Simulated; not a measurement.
Consider the formation energy of BN (rock salt, Fm-3m) from the elements. Reaction: B (R-3m) + 1/2 N2 (gas) → BN (rock salt). Negative: the products are lower in energy. The value is per atom of the solid.

BN (rock salt, Fm-3m), 2 atoms in the cell; this is a structure built by hand that this text hasn't matched to a measured one, k-point mesh 16×16×16 on the run's own vectors.
```
CELL_PARAMETERS angstrom
      0.00000     1.75170     1.75170
      1.75170     0.00000     1.75170
      1.75170     1.75170     0.00000
ATOMIC_POSITIONS crystal
  N  0.00000 0.00000 0.00000
  B  0.50000 0.50000 0.50000
```

B (R-3m), 12 atoms in the cell, k-point mesh 8×8×8 on the run's own vectors. Conventional cell: a = b = 4.8986 Å, c = 12.5463 Å, α = β = 90.00°, γ = 120.00°.

An isolated N2 molecule (singlet) in a box of 11 × 11 × 13 Å.

Computed with an electronic-structure code (plane waves, PAW), the program's default PAW set, cutoff 420 eV. The structures are at rest with PBE; other levels are single points on them. HSE06 runs on coarser k-point meshes, mended by the PBE difference between the two meshes. Neutral cells; Fermi-Dirac smearing of at most 0.05 eV in the solids, energies taken to zero width. The lattices are those relaxed with PBE, so at other levels the solids can be strained, which adds to the spread. A dispersion term (D3(BJ), or D4 for r2SCAN) was computed beside these levels and is taken off wherever the name lacks it. Nuclei at rest; no vibrational terms. Cells are local rest points, mostly with their start's symmetry.

Task: Estimate the value that PBE returns for this input.

Result: 0.58 eV/atom, for B (R-3m) + 1/2 N2 (gas) → BN (rock salt).

Task: How does the value move with the functional?

Result: 
```csv
Level,value (eV/atom),less PBE
HSE06,0.58,0.00
```

The levels shown span only 0.00 eV/atom, too little to tell them apart.

The program is a first-principles code.
